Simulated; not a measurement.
Given:

```xyz
2
Lattice="0.0000 3.2551 3.2551 3.2551 0.0000 3.2551 3.2551 3.2551 0.0000" Properties=species:S:1:pos:R:3 pbc="T T T"
Hg     0.0000     0.0000     0.0000
Te     1.6275     1.6275     1.6275
```

These are PBEsol, rigid bands (plane waves, PAW, scalar-relativistic) values and carry that method's errors. Cell: cell and atoms relaxed with PBEsol.

Problem. Is this a good metal at this level?

Solution. No. No gap is resolved, and few carriers conduct, as in a semimetal or a zero-gap semiconductor. N(E_F) = 0.0123 states/eV a cell at 300 K and the Drude plasma energy along the best axis is 0.21 eV, against 9 to 13 eV for Cu, Ag and Al at such levels.

Spin-orbit coupling is left out; it can open or close a small gap.
